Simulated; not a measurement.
Unnamed-code run on NaYS2 (R-3m, 4 atoms in the cell): self-consistent single point

Method: LDA (PW92), default PAW files made with PBE (plane waves; the unnamed code).

Input as run:

Unnamed-code input:
```yaml
crystal:
  lattice:
    - [1.987760, 1.147634, 6.600860]
    - [-1.987760, 1.147634, 6.600860]
    - [0.000000, -2.295268, 6.600860]
  atoms:
    - { symbol: Na, position_ang: [0.000000, 0.000000, 0.000000] }
    - { symbol: Y, position_ang: [0.000000, 0.000000, 9.901290] }
    - { symbol: S, position_ang: [0.000000, 0.000000, 4.810443] }
    - { symbol: S, position_ang: [0.000000, 0.000000, 14.992137] }
kpoints:
  mp_grid: { grid: [7, 7, 7] }
hamiltonian:
  xc: lda
  pseudopotentials: { kind: paw }
scf:
  occupations: { method: fixed }
output:
  forces: true
  eigenvalues: true
  stress: true
```

Log, with long lists cut:

```
WARN basis.ecutwfc = 420 eV, the default
WARN dft: RAYON_NUM_THREADS=1 ignored (pool sized by the plan → 1); use --threads N
basis.fft_grid_basis auto: the FFT boxes are laid along the combinations [[1, 0, -1], [0, 1, -1], [0, 0, 1]] of the cell's own vectors, 3.976, 3.976 and 6.989 …
Pseudopotentials: kind: paw
Pseudopotential: Na, paw, valence charge 9
Pseudopotential: Y, paw, valence charge 11
Pseudopotential: S, paw, valence charge 6
Crystal: 4 atoms, lattice volume = 90.348 Å³
Basis set: ecut = 420 eV, 1775 PW (Γ), FFT grids on a1−a3, a2−a3, a3
Bands: 20, of which v1, the nominal top of the filled ones, is band 16 counted from 1 (15 counted from 0)
Symmetry: 12 space group operations
Space group: R-3m (ITA 166), of the structure as read, at distance tolerance 4.5e-5 Å
k-points: 44 of 343
PAW frozen core: Na, regenerated for the run's functional, and the local potential with it
PAW frozen core: Y, regenerated for the run's functional, and the local potential with it
PAW frozen core: S, regenerated for the run's functional, and the local potential with it
Initial density: superposition of atomic densities (neutral atoms: chi_scale 0, normalization atom), corrected by the library's trained network
Initial wavefunctions: pseudopotential atomic-orbital guess
Eigensolver: davidson
Functional: x = slater, c = lda
SCF iter   1: F=—  HF=-6958.867960 eV  |F-HF|=—  |Δ(HF+E_count)|=         —  Δρ=6.67e-3  dr2=3.66e-2  ethr=1.77e-3  ⟨swp⟩=5.2  Hψ=3710  notcnv=0  defer=73
all-band conjugate gradients solve this SCF's bands
preconditioner: auto → Resta (q_TF=auto, 2.295 Å⁻¹)
SCF iter   2: F=—  HF=-6958.854812 eV  |F-HF|=—  |Δ(HF+E_count)|=   1.31e-2  Δρ=3.01e-3  dr2=6.58e-3  ethr=1.14e-4  ⟨swp⟩=2.4  Hψ=1849  notcnv=0  defer=82
SCF iter   3: F=—  HF=-6958.853070 eV  |F-HF|=—  |Δ(HF+E_count)|=   1.74e-3  Δρ=7.76e-4  dr2=5.17e-4  ethr=2.05e-5  ⟨swp⟩=2.1  Hψ=1255  notcnv=0  defer=88
SCF iter   4: F=—  HF=-6958.852982 eV  |F-HF|=—  |Δ(HF+E_count)|=   8.85e-5  Δρ=1.24e-4  dr2=2.29e-5  ethr=1.61e-6  ⟨swp⟩=2.0  Hψ=1112  notcnv=0  defer=76
SCF iter   5: F=—  HF=-6958.852982 eV  |F-HF|=—  |Δ(HF+E_count)|=   1.15e-7  Δρ=5.04e-5  dr2=1.80e-6  ethr=7.16e-8  ⟨swp⟩=2.0  Hψ=1169  notcnv=0
SCF iter   6: F=—  HF=-6958.852982 eV  |F-HF|=—  |Δ(HF+E_count)|=   3.65e-7  Δρ=1.05e-5  dr2=1.58e-7  ethr=5.61e-9  ⟨swp⟩=2.8  Hψ=1628  notcnv=0
SCF iter   7: F=-6958.852982 eV  HF=-6958.852982 eV  |F-HF|=3.09e-9  |Δ(HF+E_count)|=   4.04e-8  Δρ=2.63e-6  dr2=7.91e-9  ethr=3.13e-10  ⟨swp⟩=6.2  Hψ=3740  notcnv=0
SCF 1 converged in 7 iterations: F = -6958.852982 eV  dr2 = 7.91e-9
SCF converged after 7 iterations
Free energy (F): -6958.852982 eV
Harris-Foulkes:  -6958.852982 eV  (|F-HF|=3.09e-9)
Internal energy: -6958.852982 eV  (E = F + TS)
E sigma→0 (E₀):  -6958.852982 eV
Fermi energy:    5.387233 eV
--- Per-component energies (eV) ---
  E_band       = -333.904803
  E_kinetic    = 641.389535
  E_local      = -2141.388661  (includes V_loc(G=0)·N_el)
  E_nonlocal   = 228.474101
  E_hartree    = 735.748285
  E_xc         = -404.318010
  E_vxc        = -426.180550  (∫ρ·V_xc dr)
  E_paw        = -4106.508813  (= ΣΔE_a)
  E_vpaw       = -107.695260  (= ΣTr[D̂ρ^β])
  E_aug_tail   = -0.000014  (compensation charges beyond the density's cutoff)
  E_ewald      = -1913.026275
  E_core_change = 0.776871  (= ΣΔE_core)
  E_smearing   = -0.000000  (= −TS)
  E_closure    = 0.000000  (closes the sum)
  Σ components = -6958.852982   (vs F -6958.852982, Δ=0.00e0)
--- Forces (eV/Å), atoms counted from 1 ---
  atom   1  Na    -0.00000000     0.00000000     0.00000000
  atom   2  Y     -0.00000000     0.00000000    -0.00000000
  atom   3  S     -0.00000000     0.00000000    -0.24098055
  atom   4  S      0.00000000    -0.00000000     0.24098055
  max |Σ_I F_I| component: 3.45e-29 eV/Å
--- Stress (GPa, compression-positive) ---
       -3.752691       0.000000      -0.000000
        0.000000      -3.752691      -0.000000
       -0.000000      -0.000000      -3.186644
  P = ⅓ Tr σ = -3.5640 GPa (-35.640 kbar)
  The stress holds the Pulay correction. Without it, at fixed plane waves, as pw.x and ABINIT print it: P = -3.5689 GPa
--- Band table (eV; the first three rows and the last of 44) ---
  k-point 0: bands = ["-44.3847", "-35.8819", "-16.9026", "-16.8898", "-16.8898", "-16.0093", "-15.8516", "-15.8516", "-6.0924", "-5.1399", "2.0537", "3.7774", "3.7774", "5.2701", "5.3872", "5.3872", "8.7338", "8.7338", "9.1907", "9.2519"]
  k-point 1: bands = ["-44.3846", "-35.8794", "-16.9013", "-16.8933", "-16.8906", "-15.9986", "-15.8976", "-15.8608", "-5.9428", "-5.1731", "2.2876", "3.5192", "3.8323", "4.5574", "5.1526", "5.2945", "8.5890", "9.1340", "9.3249", "9.9834"]
  k-point 2: bands = ["-44.3844", "-35.8736", "-16.9013", "-16.8986", "-16.8923", "-16.0010", "-15.9715", "-15.8815", "-5.6151", "-5.2173", "2.7401", "3.3055", "3.3427", "3.8966", "4.8162", "4.8848", "8.2518", "9.8488", "9.8759", "10.4607"]
  k-point 43: bands = ["-44.3846", "-35.8794", "-16.9001", "-16.8934", "-16.8906", "-16.0007", "-15.8974", "-15.8608", "-5.7976", "-5.3504", "2.9936", "3.1573", "3.8959", "4.5617", "4.6155", "5.0435", "8.4707", "9.1513", "9.3916", "10.0412"]
```

The run converged in 7 iterations.

The starting cell comes from a database of computed structures (which also holds hypothetical and non-ambient phases and stackings), without a prior relaxation at this level. With a pressure of about -4 GPa the cell is away from its equilibrium volume at this level. The unnamed code's pressure includes its estimate of the finite-basis (Pulay) stress.
